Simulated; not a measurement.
Start of a relaxation of Bi2(Te,Se)3 alloy cell Bi18Se23Te4 (tetradymite start):

```xyz
45
Lattice="12.6511 0.0000 0.0000 -6.3256 10.9562 0.0000 0.0000 -2.4347 9.7173" Properties=species:S:1:pos:R:3 pbc="T T T"
Bi     0.0000     2.4347     1.9435
Bi    -2.1085     6.0868     1.9435
Bi    -4.2170     9.7388     1.9435
Bi     4.2170     2.4347     1.9435
Bi     2.1085     6.0868     1.9435
Bi     0.0000     9.7388     1.9435
Bi     8.4341     2.4347     1.9435
Bi     6.3256     6.0868     1.9435
Bi     4.2170     9.7388     1.9435
Bi     0.0000     2.4347     7.7738
Bi    -2.1085     6.0868     7.7738
Bi     2.1085    -1.2173     7.7738
Bi     4.2170     2.4347     7.7738
Bi     2.1085     6.0868     7.7738
Bi     6.3255    -1.2173     7.7738
Bi     8.4341     2.4347     7.7738
Bi     6.3256     6.0868     7.7738
Bi    10.5426    -1.2173     7.7738
Se     6.3256     8.5215     9.7173
Se    10.5426     3.6521     0.0000
Se     8.4341     7.3041     0.0000
Se     4.2170     0.0000     0.0000
Te     2.1085     3.6521     0.0000
Se     0.0000     7.3041     0.0000
Se     8.4341     0.0000     0.0000
Se     6.3256     3.6521     0.0000
Se     4.2170     7.3041     0.0000
Te     0.0000     0.0000     6.1510
Se    -2.1085     3.6521     6.1510
Te    -4.2170     7.3041     6.1510
Se     4.2170     0.0000     6.1510
Se     2.1085     3.6521     6.1510
Se     0.0000     7.3041     6.1510
Se     8.4341     0.0000     6.1510
Se     6.3256     3.6521     6.1510
Se     4.2170     7.3041     6.1510
Se     0.0000     4.8694     3.5662
Te    -2.1085     8.5215     3.5662
Se     2.1085     1.2173     3.5662
Se     4.2170     4.8694     3.5662
Se     2.1085     8.5215     3.5662
Se     6.3256     1.2173     3.5662
Se     8.4341     4.8694     3.5662
Se     6.3256     8.5215     3.5662
Se    10.5426     1.2173     3.5662
```

These are PBE+D3(BJ) (plane waves to 420 eV, PAW) values and carry that method's errors. Spin–orbit coupling is left out. Its k-point mesh 2×2×3, Fermi–Dirac width 0.01 eV.

Held fixed: nothing of the cell; free forces relaxed under 0.03 eV/Å.

Question: What does it relax into, and how much energy is released?

Answer: The energy falls by 0.905 eV, and the end has space group P1.

```xyz
45
Lattice="12.5346 -0.0007 -0.0248 -6.2679 10.8539 0.0072 -0.0189 -2.4165 9.6093" Properties=species:S:1:pos:R:3 pbc="T T T"
Bi    -0.0507     2.3943     1.9759
Bi    -2.0768     5.9760     1.8995
Bi    -4.2023     9.6779     1.8823
Bi     4.2368     2.3953     1.9790
Bi     2.0877     6.0788     2.0401
Bi     0.0679     9.6856     1.9069
Bi     8.3511     2.4057     1.8630
Bi     6.2562     6.0077     1.8846
Bi     4.1625     9.6533     1.8930
Bi    -0.0589     2.4827     7.6290
Bi    -2.0744     5.9975     7.7345
Bi     2.1030    -1.2378     7.6522
Bi     4.1939     2.4426     7.6182
Bi     2.0712     6.0090     7.7031
Bi     6.2527    -1.2063     7.6876
Bi     8.3358     2.4106     7.6715
Bi     6.1839     5.9884     7.7268
Bi    10.3913    -1.2321     7.6619
Se     6.2355     8.4645     9.5602
Se    10.4681     3.5910    -0.0601
Se     8.3588     7.2353    -0.0100
Se     4.1997    -0.0032     0.0205
Te     2.0833     3.6522     0.0211
Se     0.0308     7.2358     0.0673
Se     8.3657     0.0018    -0.0413
Se     6.2473     3.6204    -0.0336
Se     4.1273     7.1988     0.0471
Te    -0.0182     0.0065     5.8834
Se    -2.1601     3.6543     6.0963
Te    -4.2356     7.1361     5.9233
Se     4.1816     0.0149     6.1066
Se     2.0708     3.6433     6.0890
Se    -0.0021     7.2105     6.1449
Se     8.3103     0.0022     6.1099
Se     6.2858     3.6368     6.0843
Se     4.1351     7.1923     6.1233
Se    -0.0370     4.7980     3.5279
Te    -2.0589     8.4559     3.6711
Se     2.0989     1.2090     3.4867
Se     4.2198     4.8188     3.5192
Se     2.1235     8.5297     3.5418
Se     6.3443     1.2100     3.5089
Se     8.3549     4.7825     3.4296
Se     6.2484     8.4342     3.4290
Se    10.3677     1.1931     3.4838
```
